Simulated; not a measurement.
Consider the following.

Host crystal: beta Ga2O3, with a band gap (PBE, scalar-relativistic without spin-orbit coupling).

End structure of Cu on the 1x1 (100) surface of beta Ga2O3 (cut with top plane Ga + 2 O), one in a 1x1 cell, started at the site 'bridge O-O (span 2.5 Å)':

```
CELL_PARAMETERS angstrom
      3.08342     0.00000     0.00000
      0.00000     5.87726     0.00000
      0.00000     0.00000    29.50000
ATOMIC_POSITIONS crystal
  O  0.50000 0.71473 0.32740
  O  0.50000 0.28361 0.32800
  Ga 0.00000 0.49961 0.33711
  Ga 0.50000 0.99844 0.35756
  O  0.00000 0.99641 0.39383
  O  0.00000 0.50340 0.40229
  Ga 0.50000 0.49755 0.43713
  Ga 0.00000 0.01015 0.46104
  O  0.50000 0.21809 0.46594
  O  0.50000 0.77578 0.46860
  O  0.00000 0.97679 0.53167
  O  0.00000 0.53158 0.53464
  Ga 0.50000 0.74082 0.53823
  Ga 0.00000 0.25303 0.56410
  O  0.50000 0.24740 0.59971
  O  0.50000 0.75732 0.60533
  Ga 0.00000 0.75253 0.64095
  Ga 0.50000 0.26342 0.66538
  O  0.00000 0.47380 0.67222
  O  0.00000 0.03093 0.67403
  Cu 0.00000 0.10491 0.74206
```

Slab: 21 atoms, 10.2 Å thick at the start under the adsorbate (thin: gaps and levels are the slab's own); k 6x4x1, smearing 0.01 eV, dipole-corrected; 10 atoms held, the rest relaxed; start symmetry kept, larger cells not searched; spin-polarised, no spin-orbit, no U, no dispersion correction. The slab shows no gap over 0.04 eV on its mesh. The starting moment vanished. At the end it is bonded to 2 Ga + O. In PBE it is, or lies within 0.03 eV of, the lowest of the starts that converged.

A negative adsorption energy means that the adsorbate is more stable on the surface than in its reference.

Problem. Give the change of the step from the bottom to the top vacuum level, against the clean slab at the level the program with PBE.

Solution. -0.24 eV

Problem. Predict the adsorption energy against an atom of fcc Cu from PBE.

Solution. 2.17 eV
